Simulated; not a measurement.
A 49-atom cell of Ru interstitial started as a split pair with Ru in hcp Ru, charge 0, off equilibrium (a step of a relaxation). The numbers are results of PBE, PAW (plane waves to 420 eV), not measurements. 4×4×4 shifted k-points, no spin polarisation. The relaxation began from host sites. No random moves were made, so the site's symmetry is held. Other starts of this defect can end lower.

```
49
Lattice="8.164 0.000 0.000 0.000 9.427 0.000 0.000 0.000 8.586" Properties=species:S:1:pos:R:3 pbc="T T T"
Ru     0.000     3.491     3.447
Ru     1.614     0.606     3.429
Ru     1.352     3.970     1.073
Ru     0.000     1.562     5.366
Ru     0.000     3.491     7.285
Ru     1.614     0.606     7.304
Ru     1.479     3.988     5.366
Ru     0.000     6.294     1.073
Ru     0.000     7.859     3.195
Ru     1.405     5.551     3.209
Ru     1.385     8.635     1.073
Ru     0.000     6.299     5.366
Ru     0.000     7.859     7.538
Ru     1.405     5.551     7.524
Ru     1.365     8.515     5.366
Ru     2.710     1.549     1.073
Ru     2.716     3.134     3.184
Ru     4.082     0.822     3.190
Ru     4.082     3.919     1.073
Ru     2.782     1.635     5.366
Ru     2.716     3.134     7.548
Ru     4.082     0.822     7.542
Ru     4.082     3.889     5.366
Ru     2.725     6.280     1.073
Ru     2.752     7.803     3.203
Ru     4.082     5.460     3.212
Ru     4.082     8.638     1.073
Ru     2.751     6.284     5.366
Ru     2.752     7.803     7.529
Ru     4.082     5.460     7.521
Ru     4.082     8.649     5.366
Ru     5.454     1.549     1.073
Ru     5.448     3.134     3.184
Ru     6.550     0.606     3.429
Ru     6.812     3.970     1.073
Ru     5.382     1.635     5.366
Ru     5.448     3.134     7.548
Ru     6.550     0.606     7.304
Ru     6.686     3.988     5.366
Ru     5.439     6.280     1.073
Ru     5.413     7.803     3.203
Ru     6.759     5.551     3.209
Ru     6.779     8.635     1.073
Ru     5.413     6.284     5.366
Ru     5.413     7.803     7.529
Ru     6.759     5.551     7.524
Ru     6.799     8.515     5.366
Ru     0.000     1.611    -0.012
Ru     0.000     1.611     2.159
```

### Question
Which atoms (counted from 1) feel the largest forces, and how much energy is released by the end of this relaxation?

### Answer

```json
[
 {"atom": "Ru15", "Fx": "-0.05", "Fy": "-0.29", "Fz": "0.00", "size (eV/Å)": "0.29"},
 {"atom": "Ru47", "Fx": "0.05", "Fy": "-0.29", "Fz": "0.00", "size (eV/Å)": "0.29"},
 {"atom": "Ru12", "Fx": "0.00", "Fy": "-0.26", "Fz": "0.00", "size (eV/Å)": "0.26"},
 {"atom": "Ru48", "Fx": "0.00", "Fy": "0.04", "Fz": "0.25", "size (eV/Å)": "0.26"},
 {"atom": "Ru49", "Fx": "0.00", "Fy": "0.04", "Fz": "-0.25", "size (eV/Å)": "0.26"}
]
```
Relaxation lowers the energy by 0.027 eV.
